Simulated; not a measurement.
The parent structure is Mg in the hcp (Mg type) structure (space group P6_3/mmc, No. 194; a = 3.186 Å, c = 5.224 Å).

Method: PBE, no SOC, 17×17×9 k-mesh, Fermi–Dirac smearing of 0.05 eV. The cell's shape still depends on the mesh: without pressure, a 12×12×6 mesh gives a of about 3.21 Å and c of about 5.14 Å. Small changes in c/a are therefore not resolved.

Before the change:

* **Lattice parameter a**: 3.186 Å

Perturbation: a hydrostatic pressure of 9 GPa.

Question: What does the calculation give for the lattice parameter a after the change?

Answer: The lattice parameter a decreases by 0.1767 Å (3.186 Å → 3.010 Å).

Load acts through the strain it causes; cell and atoms are relaxed under it. Whether these cells are dynamically stable was not tested. No other phases were tried under pressure.
